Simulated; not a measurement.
ZnTe held on (001) InP takes an in-plane strain of -3.55 % and relaxes by +3.65 % along the normal; a/√2 of the free crystal is 4.370 Å.

All values below come from PBE (plane waves to 420 eV, PAW). Spin–orbit coupling is left out. Its k-point mesh 7×7×5, Fermi–Dirac width 0.01 eV.

Q: Find the Poisson ratio that this response implies and the critical thickness by Matthews and Blakeslee for 60° dislocations in a single layer, h = b (1 − ν/4) [ln(h/b) + 1] / [4π f (1 + ν)].

A: ε⊥/ε∥ = −2ν/(1 − ν) gives ν = 0.34 (an average over this finite strain, with about 0.1 % of mesh error in the strains). With b = a/√2 = 4.37 Å and f = 0.0355, iteration ends at h ≈ 15 Å. The formula is an equilibrium bound; grown layers often stay strained beyond it.
